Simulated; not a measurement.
TiO2: pressure series

Base system: TiO₂ (space group Pbcn, No. 60).

```
TiO2
1.0
    4.53757     0.00000     0.00000
    0.00000     5.49498     0.00000
    0.00000     0.00000     4.87909
Ti O
4 8
Direct
  0.50000   0.67513   0.75000
  0.50000   0.32487   0.25000
  0.00000   0.82487   0.25000
  0.00000   0.17513   0.75000
  0.72845   0.61821   0.08119
  0.27155   0.38179   0.91881
  0.77155   0.88179   0.58119
  0.22845   0.11821   0.41881
  0.22845   0.88179   0.91881
  0.77155   0.11821   0.08119
  0.27155   0.61821   0.41881
  0.72845   0.38179   0.58119
```

Cell and atoms are relaxed at each pressure.

Method: PBEsol, without spin-orbit coupling.

Notes on the quantities. enthalpy: H = E + PV relative to the base's energy.

```csv
variant,enthalpy,volume per atom
base,–,10.14 Å³
P = −2 GPa,-0.13 eV/atom,10.23 Å³
P = −1 GPa,-0.06 eV/atom,10.18 Å³
P = 0.3 GPa,+0.02 eV/atom,10.12 Å³
P = 0.7 GPa,+0.04 eV/atom,10.11 Å³
P = 1.5 GPa,+0.09 eV/atom,10.07 Å³
P = 3 GPa,[?],[?]
P = 5 GPa,+0.31 eV/atom,9.92 Å³
P = 7.5 GPa,+0.47 eV/atom,9.82 Å³
P = 10 GPa,+0.62 eV/atom,9.73 Å³
```

Question: Some entries are withheld; estimate them.

Answer: 
- P = 3 GPa, enthalpy: +0.19 eV/atom
- P = 3 GPa, volume per atom: 10.01 Å³

Relaxations can't break the symmetry they start with, and stability was not tested. No spin polarisation for TiO2.
